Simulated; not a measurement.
NaCl, response to strain

Take NaCl in the rock salt structure (space group Fm-3m, No. 225; a = 5.6955 Å) as the base.

Strains are applied to the cell and any free atomic positions relax.

Calculations: PBE/PAW, no spin-orbit coupling.

Notes on the quantities. energy relative to the base: free energy F.

```json
[
 {"change": "base", "band gap": "5.00 eV", "energy relative to the base": "0 meV/atom", "volume per atom": "23.09 Å³"},
 {"change": "isotropic strain −3.00 %", "band gap": "5.36 eV", "energy relative to the base": "+15 meV/atom", "volume per atom": "21.08 Å³"},
 {"change": "isotropic strain −2.00 %", "band gap": "5.23 eV", "energy relative to the base": "+6.6 meV/atom", "volume per atom": "21.74 Å³"},
 {"change": "isotropic strain −1.50 %", "band gap": "5.17 eV", "energy relative to the base": "+3.7 meV/atom", "volume per atom": "22.07 Å³"},
 {"change": "isotropic strain +0.50 %", "band gap": "4.94 eV", "energy relative to the base": "+0.4 meV/atom", "volume per atom": "23.44 Å³"},
 {"change": "isotropic strain +1.00 %", "band gap": "4.89 eV", "energy relative to the base": "+1.5 meV/atom", "volume per atom": "23.79 Å³"},
 {"change": "isotropic strain +1.50 %", "band gap": "4.84 eV", "energy relative to the base": "+3.2 meV/atom", "volume per atom": "24.15 Å³"},
 {"change": "isotropic strain +2.00 %", "band gap": "4.78 eV", "energy relative to the base": "+5.7 meV/atom", "volume per atom": "24.51 Å³"},
 {"change": "isotropic strain +2.50 %", "band gap": "4.74 eV", "energy relative to the base": "+8.7 meV/atom", "volume per atom": "24.87 Å³"},
 {"change": "isotropic strain +3.00 %", "band gap": "(withheld)", "energy relative to the base": "(withheld)", "volume per atom": "25.24 Å³"}
]
```

Task: Some entries are withheld; estimate them.

Result: 
- isotropic strain +3.00 %, band gap: 4.69 eV
- isotropic strain +3.00 %, energy relative to the base: +12 meV/atom

No phonon test of stability was made.
